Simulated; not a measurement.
# Mg2Ge, response to strain

Consider Mg2Ge in the anti-fluorite structure (space group Fm-3m, No. 225; a = 6.421 Å).

Strains are applied to the cell and any free atomic positions relax.

Method: PBE, no SOC.

Notes on the quantities. energy relative to the base: free energy F.

```csv
isotropic strain (%),energy relative to the base (meV/atom)
-2.96,29.7
0,0.0
0.44,0.6
1.44,?
2.69,20.5
```

Task: Fit ΔE = Aε² + Bε³ (ε in %) to the rows shown and predict the withheld row.

Result: Least squares on the printed values gives A = 3.10 and B = -0.099 meV/atom (largest residual 0.0 meV/atom); this predicts 6.1 meV/atom, and the run gives 6.1 meV/atom, in agreement.

Whether these cells are dynamically stable was not tested.
